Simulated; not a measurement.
The parent structure is GeS in the GeS type structure (space group Pnma, No. 62; a = 10.097 Å, b = 3.644 Å, c = 4.019 Å; layered, stacked along the Cartesian x axis).

Level of theory: PBEsol-D3(BJ), PAW, 420 eV (spin-orbit coupling left out).

Base values:

| Item | Result |
|---|---|
| Volume per atom | 18.49 Å³ |
| Space group | Pnma (No. 62) |

One thing is altered: full substitution Ge → Cd; the structure is relaxed again.

Tabulated Pauling electronegativity and covalent radius: Ge 2.01, 1.20 Å; Cd 1.69, 1.44 Å.

**Question.** What does the calculation give for the volume per atom and space group after the change?

**Answer.** The volume per atom increases by 0.52 Å³ (18.49 Å³ → 19.01 Å³); the space group becomes Fm-3m (No. 225) (base: Pnma (No. 62)).

Stability against distortions was not tested. For CdS in this form, whether it has been made was not checked. The D3 term's C6 switches between coordination references near this geometry, which can add small steps to energies. This is not the structure that CdS has at room temperature and ambient pressure.
